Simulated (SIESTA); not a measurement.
SIESTA run on CdSiP₂ (P1, 8 atoms in the cell): self-consistent single point.

Method: SIESTA 5.4.2 with GGA PBE, numerical atomic orbitals DZP, PseudoDojo PBE standard norm-conserving potentials (rewritten from UPF to PSML).

The change in words: atoms moved at random. Reference geometry:
```yaml
crystal:
  lattice:
    - [-2.75250, 2.75250, 5.42432]
    - [2.75250, -2.75250, 5.42432]
    - [2.75250, 2.75250, -5.42432]
  atoms:
    - { symbol: Cd, position: [0.75000, 0.25000, 0.50000] }
    - { symbol: Cd, position: [0.00000, 0.00000, 0.00000] }
    - { symbol: Si, position: [0.25000, 0.75000, 0.50000] }
    - { symbol: Si, position: [0.50000, 0.50000, 0.00000] }
    - { symbol: P, position: [0.13240, 0.12500, 0.50740] }
    - { symbol: P, position: [0.61760, 0.62500, 0.49260] }
    - { symbol: P, position: [0.37500, 0.86760, 0.99260] }
    - { symbol: P, position: [0.87500, 0.38240, 0.00740] }
```

Reference input (self-consistent single point, DFT, GGA PBE, numerical atomic orbitals DZP, PseudoDojo PBE standard norm-conserving potentials (rewritten from UPF to PSML)): XC.functional = GGA; XC.authors = PBE; potentials = PseudoDojo PBE standard; PAO.BasisSize = DZP; PAO.EnergyShift = 0.01 Ry; MeshCutoff = 400 Ry; kgrid.MonkhorstPack = 5 5 5; OccupationFunction = MP; OccupationMPOrder = 0; ElectronicTemperature = 136 meV; MaxSCFIterations = 150; SCF.Mixer.Method = Pulay. This run's input differs from it in these lines:

```diff
@@ -19,10 +19,10 @@
 %block AtomicCoordinatesAndAtomicSpecies
-    -0.000000000    2.752495000    2.712162000  1
-     0.000000000    0.000000000    0.000000000  1
-     2.752495000    0.000000000    2.712162000  2
-     0.000000000    0.000000000    5.424324000  2
-     1.376247500    1.416984426   -1.356081000  3
-     1.376247500    1.335510574    4.068243000  3
-     4.088005574    1.376247500    1.356081000  3
-    -1.335510574    1.376247500    6.780405000  3
+    -0.019421605    2.788365515    2.676025154  1
+     0.027186393    0.003278222   -0.004876467  1
+     2.762302140   -0.024131124    2.640609742  2
+    -0.004392982    0.075154123    5.463400830  2
+     1.364026422    1.460402282   -1.300134522  3
+     1.377546678    1.265822906    4.061874844  3
+     4.059764975    1.278886247    1.382909707  3
+    -1.309524269    1.409704077    6.777502987  3
 %endblock AtomicCoordinatesAndAtomicSpecies
```

Output (repeated stretches shortened):

```
        iscf     Eharris(eV)        E_KS(eV)     FreeEng(eV)     dDmax    Ef(eV) dHmax(eV)
   scf:    1   -10473.066574   -10510.689162   -10510.689162  1.583775 -3.120982 18.386665
   scf:    2   -10529.039977   -10522.586016   -10522.586016  0.306795 -3.159279  3.787499
   scf:    3   -10523.522441   -10523.160054   -10523.160054  0.091494 -3.185706  0.795007
   scf:    4   -10523.213238   -10523.198765   -10523.198765  0.032378 -3.217212  0.079632
   scf:    5   -10523.199639   -10523.199352   -10523.199352  0.001492 -3.232847  0.028806
   scf:    6   -10523.199534   -10523.199453   -10523.199453  0.001384 -3.230715  0.005298
   scf:    7   -10523.199471   -10523.199463   -10523.199463  0.000406 -3.231513  0.003959
   scf:    8   -10523.199466   -10523.199465   -10523.199465  0.000215 -3.231173  0.001484
   scf:    9   -10523.199465   -10523.199465   -10523.199465  0.000083 -3.231681  0.000562
SCF Convergence by DM+H criterion
max |DM_out - DM_in|         :     0.0000828576
max |H_out - H_in|      (eV) :     0.0005623084
SCF cycle converged after 9 iterations

Using DM_out to compute the final energy and forces

siesta: E_KS(eV) =           -10523.1995

siesta: E_KS - E_eggbox =    -10523.1995

siesta: Atomic forces (eV/Ang):
     1   -0.075389   -0.356613    0.516197
     2   -0.521857   -0.322230   -0.417306
     3   -0.188288   -0.150256    1.419251
     4    0.225050   -1.054613   -0.298475
     5    0.396624    2.218202   -0.694942
     6    0.101601   -1.236532   -0.281493
     7   -1.808637    1.302906   -0.370853
     8    1.874608   -0.397271    0.125269
   Tot    0.003713    0.003593   -0.002353
   Max    2.218202
   Res    0.918492    sqrt( Sum f_i^2 / 3N )
   Max    2.218202    constrained

   [... lines left out ...]
siesta: FreeEng =    -10523.199465
siesta: Cell volume =        164.383677 Ang**3
siesta:          43.81146833         57.92909149  kBar
   [... lines left out ...]

mulliken: Qtot =       68.000

Mulliken Atomic Populations:
Atom #   charge [q] valence [e]  Species
     1    -0.022357   20.022357  Cd
     2    -0.019933   20.019933  Cd
     3    -0.044230    4.044230  Si
     4    -0.046040    4.046040  Si
     5     0.008519    4.991481  P
     6     0.021312    4.978688  P
     7     0.038426    4.961574  P
     8     0.064303    4.935697  P
 Total     0.000000
```

The run converged in 9 iterations. Against the reference run the free energy drops by 16.4 meV/atom, the pressure goes from 4.55 to 4.38 GPa, the largest force goes from 2.384 to 2.358 eV/Å and the gap on the mesh goes from 1.261 to 1.116 eV.

The starting cell was generated: these elements placed on a structure prototype, without a prior relaxation; it need not be a known phase or ordering of this composition. Its lattice was rescaled by a random factor within 2.5 % of one. For this run, on top of that: atoms moved at random. Values carry the incompleteness of an atom-centred basis. With a pressure of about 4 GPa the cell is away from its equilibrium volume at this level. Forces in this geometry exceed 1 eV/Å.
